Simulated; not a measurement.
Level of theory: PBE (plane waves to 420 eV, PAW).

Host crystal: rock-salt TiN, a metal or without a clear band gap (PBE).

Planar average of the electrostatic potential across the slab, in eV from the Fermi level, for SiH3 on the 1x1 (111) surface of rock-salt TiN (cut with top plane Ti), one in a 2x2 cell, started at the site 'bridge Ti-Ti (span 3.0 Å)':

(z (Å), V (eV)): (5.30, 4.64); (5.59, 4.63); (5.89, 4.63); (6.18, 4.62); (6.48, 4.59); (6.77, 4.55); (7.07, 4.46); (7.36, 4.30); (7.66, 3.98); (7.95, 3.41); (8.24, 2.39); (8.54, 0.61); (8.83, -2.85); (9.13, -7.90); (9.42, -11.49); (9.72, -12.43); (10.01, -11.04); (10.31, -10.13); (10.60, -10.48); (10.89, -10.17); (11.19, -8.72); (11.48, -9.72); (11.78, -12.37); (12.07, -12.92); (12.37, -10.89); (12.66, -8.02); (12.96, -8.32); (13.25, -9.66); (13.54, -8.48); (13.84, -8.25); (14.13, -11.05); (14.43, -13.05); (14.72, -12.43); (15.02, -9.75); (15.31, -8.79); (15.61, -10.17); (15.90, -10.29); (16.19, -9.84); (16.49, -11.00); (16.78, -12.57); (17.08, -11.81); (17.37, -8.48); (17.67, -4.44); (17.96, -1.70); (18.26, -0.46); (18.55, -0.51); (18.84, -0.17); (19.14, 1.09); (19.43, 2.75); (19.73, 3.68); (20.02, 3.67); (20.32, 3.75); (20.61, 4.31); (20.91, 4.51); (21.20, 4.59); (21.49, 4.62); (21.79, 4.63); (22.08, 4.64); (22.38, 4.64); (22.67, 4.64); (22.97, 4.64); (23.26, 4.64); (23.56, 4.64); (23.85, 4.64); (24.14, 4.64); (24.44, 4.64)

Set-up: 32 atoms, 7.2 Å thick at the start under the adsorbate (thin: gaps and levels are the slab's own); mesh 5x5x1; 0.1 eV smearing; dipole correction on; 12 atoms held, the rest relaxed; no symmetry held; no spin, no spin-orbit, no U, no dispersion correction. The SiH3 does not stay whole: two H atoms leave the Si (both end 3.03 Å from it) and bind to the Ti surface, so the potential is that of SiH plus two adsorbed H, with the Si bonded to 3 Ti (2.54 to 2.59 Å). In PBE it is, or lies within 0.03 eV of, the lowest of the starts that converged.

The vacuum level lies 4.64 eV above the Fermi level over the top face and 4.64 eV above it under the bottom face.
